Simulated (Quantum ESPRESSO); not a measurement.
Output of a Quantum ESPRESSO run (abridged):

```
     Message from routine setup:
     using ibrav=0 with symmetry is DISCOURAGED, use correct ibrav instead
     G-vector sticks info
     --------------------
     sticks:   dense  smooth     PW     G-vecs:    dense   smooth      PW
     Sum        2849    2277    695                62601    44741    7499

     bravais-lattice index     =            0
     lattice parameter (alat)  =      21.3467  a.u.
     unit-cell volume          =    1310.1426 (a.u.)^3
     number of atoms/cell      =            5
     number of atomic types    =            2
     number of electrons       =        48.00
     number of Kohn-Sham states=           29
     kinetic-energy cutoff     =      40.0000  Ry
     charge density cutoff     =     200.0000  Ry
     scf convergence threshold =      1.0E-11
     mixing beta               =       0.5000
     number of iterations used =            8  plain     mixing
     Exchange-correlation= SLA  PW   PBE  PBE
                           (   1   4   3   4   0   0   0)

     crystal axes: (cart. coord. in units of alat)
               a(1) = (   0.199900   0.115412   0.972995 )
               a(2) = (  -0.199900   0.115412   0.972995 )
               a(3) = (   0.000000  -0.230824   0.972995 )

     reciprocal axes: (cart. coord. in units 2 pi/alat)
               b(1) = (  2.501252  1.444099  0.342585 )
               b(2) = ( -2.501252  1.444099  0.342585 )
               b(3) = (  0.000000 -2.888197  0.342585 )

     ./bi_pbe_v1.uspp.F.UPF
     Pseudo is Ultrasoft + core correction, Zval = 15.0
     Using radial grid of  899 points,  6 beta functions with:
     Q(r) pseudized with  6 coefficients,  rinner =    1.000   1.000   1.000
                                                       1.000   1.000

     ./te_pbe_v1.uspp.F.UPF
     Pseudo is Ultrasoft + core correction, Zval =  6.0
     Using radial grid of  891 points,  5 beta functions with:
   [... lines left out ...]
         5        Te     tau(   5) = (   0.0000000   0.0000000   0.0000000  )

   Crystallographic axes

     site n.     atom                  positions (cryst. coord.)
         1        Bi     tau(   1) = (  0.6031700  0.6031700  0.6031700  )
         2        Bi     tau(   2) = (  0.3968300  0.3968300  0.3968300  )
         3        Te     tau(   3) = (  0.7831930  0.7831930  0.7831930  )
         4        Te     tau(   4) = (  0.2168070  0.2168070  0.2168070  )
         5        Te     tau(   5) = (  0.0000000  0.0000000  0.0000000  )

     number of k points=    13  Fermi-Dirac smearing, width (Ry)=  0.0015
                       cart. coord. in units 2pi/alat
        k(    1) = (   0.0000000   0.0000000   0.0000000), wk =   0.0312500
        k(    2) = (   0.0000000  -0.7220493   0.0856462), wk =   0.1875000
        k(    3) = (   0.0000000   1.4440986  -0.1712923), wk =   0.0937500
   [... 10 lines left out ...]

     Dense  grid:    62601 G-vectors     FFT dimensions: ( 100, 100, 100)

     Smooth grid:    44741 G-vectors     FFT dimensions: (  90,  90,  90)

     Initial potential from superposition of free atoms

     starting charge      45.9993, renormalised to      48.0000

     negative rho (up, down):  8.819E-02 0.000E+00
     Self-consistent Calculation

     iteration #  1     ecut=    40.00 Ry     beta= 0.50
     Davidson diagonalization with overlap

---- Real-time Memory Report at c_bands before calling an iterative solver
           296 MiB given to the printing process from OS
           139 MiB allocation reported by mallinfo(arena+hblkhd)
------------------
     ethr =  1.00E-02,  avg # of iterations =  2.1

     negative rho (up, down):  8.248E-02 0.000E+00

     total energy              =    -449.84805916 Ry
     estimated scf accuracy    <       0.95199296 Ry

     iteration #  2     ecut=    40.00 Ry     beta= 0.50
     Davidson diagonalization with overlap

---- Real-time Memory Report at c_bands before calling an iterative solver
           352 MiB given to the printing process from OS
           179 MiB allocation reported by mallinfo(arena+hblkhd)
------------------
     ethr =  1.98E-03,  avg # of iterations =  3.5

     negative rho (up, down):  8.305E-02 0.000E+00

     total energy              =    -449.88218863 Ry
   [... lines left out ...]
     estimated scf accuracy    <       1.48367764 Ry

   [... 10 blocks of this kind left out ...]

     iteration # 14     ecut=    40.00 Ry     beta= 0.50
     Davidson diagonalization with overlap

---- Real-time Memory Report at c_bands before calling an iterative solver
           364 MiB given to the printing process from OS
           190 MiB allocation reported by mallinfo(arena+hblkhd)
------------------
     ethr =  4.22E-13,  avg # of iterations =  2.0

     negative rho (up, down):  8.491E-02 0.000E+00

     total energy              =    -450.12660699 Ry
     estimated scf accuracy    <          1.4E-11 Ry

     iteration # 15     ecut=    40.00 Ry     beta= 0.50
     Davidson diagonalization with overlap

---- Real-time Memory Report at c_bands before calling an iterative solver
           364 MiB given to the printing process from OS
           190 MiB allocation reported by mallinfo(arena+hblkhd)
------------------
     ethr =  1.00E-13,  avg # of iterations =  2.7

     negative rho (up, down):  8.491E-02 0.000E+00
     End of self-consistent calculation

          k = 0.0000 0.0000 0.0000 (  5621 PWs)   bands (ev):

   -17.2102 -17.2094 -17.2094 -17.2092 -17.2092 -17.2091 -17.2041 -17.2041
   -17.2031 -17.2031  -6.7463  -6.2678  -4.8123  -3.0531  -2.3865   4.0391
     4.0470   4.4166   4.4166   4.5388   4.5388   5.1918   5.1918   5.6230
     6.2200   6.8324   6.8324   7.7300   7.9128

     occupation numbers
     1.0000   1.0000   1.0000   1.0000   1.0000   1.0000   1.0000   1.0000
     1.0000   1.0000   1.0000   1.0000   1.0000   1.0000   1.0000   1.0000
     1.0000   1.0000   1.0000   1.0000   1.0000   1.0000   1.0000   1.0000
     0.0000   0.0000   0.0000   0.0000   0.0000

          k = 0.0000-0.7220 0.0856 (  5611 PWs)   bands (ev):

   -17.2118 -17.2111 -17.2078 -17.2064 -17.2060 -17.2051 -17.2049 -17.2047
   -17.2042 -17.2032  -6.2764  -5.8627  -4.5735  -3.4226  -2.9493   2.4412
     2.9813   3.2695   3.5680   4.0178   4.2956   4.9595   5.1565   5.3129
     6.8664   7.4291   7.4542   8.2777   8.4245

     occupation numbers
     1.0000   1.0000   1.0000   1.0000   1.0000   1.0000   1.0000   1.0000
     1.0000   1.0000   1.0000   1.0000   1.0000   1.0000   1.0000   1.0000
     1.0000   1.0000   1.0000   1.0000   1.0000   1.0000   1.0000   1.0000
     0.0000   0.0000   0.0000   0.0000   0.0000

   [... 11 blocks of this kind left out ...]

     the Fermi energy is     5.9215 ev

!    total energy              =    -450.12660699 Ry
     estimated scf accuracy    <          2.5E-12 Ry
     smearing contrib. (-TS)   =      -0.00000000 Ry
     internal energy E=F+TS    =    -450.12660699 Ry

     The total energy is F=E-TS. E is the sum of the following terms:
     one-electron contribution =    -179.14429048 Ry
     hartree contribution      =     111.71258974 Ry
     xc contribution           =    -172.31094192 Ry
     ewald contribution        =    -210.38396433 Ry

     convergence has been achieved in  15 iterations

     negative rho (up, down):  8.491E-02 0.000E+00

     Forces acting on atoms (cartesian axes, Ry/au):

     atom    1 type  1   force =    -0.00000000    0.00000000   -0.00268498
     atom    2 type  1   force =     0.00000000   -0.00000000    0.00268498
     atom    3 type  2   force =     0.00000000   -0.00000000   -0.01267565
     atom    4 type  2   force =     0.00000000   -0.00000000    0.01267565
     atom    5 type  2   force =     0.00000000    0.00000000    0.00000000

     Total force =     0.018324     Total SCF correction =     0.000008

     negative rho (up, down):  8.491E-02 0.000E+00
          total   stress  (Ry/bohr**3)                   (kbar)     P=      -23.01
  -0.00015251   0.00000000  -0.00000000          -22.43        0.00       -0.00
   0.00000000  -0.00015251  -0.00000000            0.00      -22.43       -0.00
   0.00000000   0.00000000  -0.00016432            0.00        0.00      -24.17

   JOB DONE.
```

### Question
Write an input that gives this output.

### Answer
Other spellings and defaults could give the same log, and not every line can be read from it. The input that was run (DFT, PBE, plane waves, GBRV 1.5 ultrasoft (PBE) pseudopotentials):

```fortran
&control
 calculation = 'scf'
 prefix = 'pwscf'
 outdir = './work'
 pseudo_dir = './'
 verbosity = 'high'
 tprnfor = .true.
 tstress = .true.
/
&system
 ibrav = 0
 nat = 5
 ntyp = 2
 ecutwfc = 40
 ecutrho = 200
 occupations = 'smearing'
 smearing = 'fermi-dirac'
 degauss = 0.00147
/
&electrons
 conv_thr = 1.0e-11
 mixing_beta = 0.5
/
ATOMIC_SPECIES
Bi   208.9804  bi_pbe_v1.uspp.F.UPF
Te   127.6000  te_pbe_v1.uspp.F.UPF
ATOMIC_POSITIONS angstrom
Bi    0.000000000    0.000000000   19.888572313
Bi    0.000000000    0.000000000   13.084838687
Te    0.000000000    0.000000000   25.824544681
Te    0.000000000    0.000000000    7.148866319
Te    0.000000000    0.000000000    0.000000000
K_POINTS automatic
4 4 4  0 0 0
CELL_PARAMETERS angstrom
   2.258106196     1.303718220    10.991137000
  -2.258106196     1.303718220    10.991137000
   0.000000000    -2.607436440    10.991137000
```

The starting cell comes from a database of computed structures (which also holds hypothetical and non-ambient phases and stackings), without a prior relaxation at this level. Its lattice was rescaled by a random factor within 2.5 % of one.
